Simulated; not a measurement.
The reference is Li in the bcc (W type) structure (space group Im-3m, No. 229; relaxed with 0.1 eV smearing).

```
CELL_PARAMETERS angstrom
     -1.71759     1.71759     1.71759
      1.71759    -1.71759     1.71759
      1.71759     1.71759    -1.71759
ATOMIC_POSITIONS crystal
  Li 0.00000 0.00000 0.00000
```

Cartesian axes are those of the cell as printed.

Method: PBE (plane waves to 420 eV, PAW, scalar-relativistic without spin-orbit coupling).

Before the change:

```
Quantity                          Value
-----------------------------  --------
Shortest interatomic distance  297.5 pm
```

Perturbation: the cell is compressed by 1.00 % along z with no lateral relaxation, atoms relaxed at fixed cell.

Task: What happens to the stress, shortest interatomic distance and energy relative to the base?

Result: The stress (xx, yy, zz, yz, xz, xy; compression positive) is (0.1, 0.1, 0.2, 0.0, 0.0, 0.0) GPa; the shortest interatomic distance decreases by 1.0 pm to 296.5 pm; the energy is nearly the same.

The cells carry an imposed strain or load. Whether these cells are dynamically stable was not tested.

The program is an electronic-structure code.
